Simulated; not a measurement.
DFT, LDA, plane waves, the program's default PAW files: WS2, atoms displaced (from the phase in space group 160, mp-9813), 3 atoms, spin-polarised from a ferromagnetic start (2 μB on W), ending non-magnetic. Basis and mesh were picked for this test and aren't claimed converged.

```
Property                                                                Result
---------------------------------------  -------------------------------------
cell                                     6.75, 6.75, 6.75 Å; 27.3, 27.3, 27.3°
distance to the nearest atom                                    2.41 to 2.41 Å
task                                                              single point
k mesh                                                                   6×6×6
hamiltonian.xc                                                             lda
kind of files                                                              paw
scf.occupations.method                                             fermi_dirac
scf.occupations.width                                                  0.05 eV
output.forces                                                             true
magnetization.spin_polarized                                              true
binding of workers (--pin)                                                 off
k-point pools (--kpoint-pools)                                               1
memory maximum (--max-ram)                                                8GiB
accuracy                                                      medium (default)
basis.precision                                                 auto (default)
basis.xc_grid                                                      1 (default)
scf.eigensolver.kind                                            auto (default)
scf.convergence.dr2_threshold                                  1e-07 (default)
scf.lower_state_search                                         light (default)
k-points after symmetry (for each spin)                                    112
bands at the start                                                          18
electrons                                                                   26
plane waves at Γ                                                          1155
cutoff (eV)                                                                420
FFT grid                                                              24×24×48
symmetry operations                                                          1
```

Settings of this run: scf.mixing.algorithm = anderson, scf.mixing.preconditioner = auto, scf.mixing.ndim = 1, scf.algorithm = auto; 4 threads.

```tsv
iteration	dr2 (eV)	Hψ
1	1.19e0	23131
2	5.42e-1	6792
3	2.70e-1	4682
4	1.50e-1	4197
5	8.64e-2	4131
6	5.19e-2	4402
7	3.07e-2	4112
8	1.83e-2	4048
9	1.09e-2	4056
10	6.54e-3	4104
11	3.94e-3	4136
12	2.40e-3	4176
13	1.48e-3	4130
14	9.17e-4	4134
…	…	…
21	4.15e-5	4032
22	2.73e-5	4032
23	1.81e-5	4040
24	1.20e-5	4040
25	8.03e-6	4032
26	5.38e-6	4032
27	3.61e-6	4032
28	2.43e-6	4048
…	…	…
33	3.39e-7	4032
34	2.31e-7	4032
35	1.58e-7	4032
36	1.08e-7	4032
37	7.38e-8	9034
38	5.05e-8	9920
39	3.46e-8	9552
40	2.37e-8	9108
```

It converged after 40 SCF iterations (all cycles of the run, searches included).

Problem. Which change of one setting makes this cycle converge in far fewer steps?

Solution. This is not unique; one that fits is scf.mixing.ndim = 16 (13 SCF iterations (all cycles of the run, searches included)) or scf.mixing.ndim = not set (14 SCF iterations (all cycles of the run, searches included)), all else kept. The other changes of this size gave: scf.mixing.ndim = 4 (18). With more settings changed, the fewest of all runs of this system: scf.mixing.algorithm = auto (default), scf.mixing.preconditioner = local_kerker, scf.mixing.ndim = not set (9). The first change moves the result by: energy under 0.001 meV/atom, forces (largest component) 0.0039 meV/Å, magnetization under 0.001 μB/atom, absolute magnetization under 0.001 μB/atom. Counts are of single runs.

Keys are those of the program.
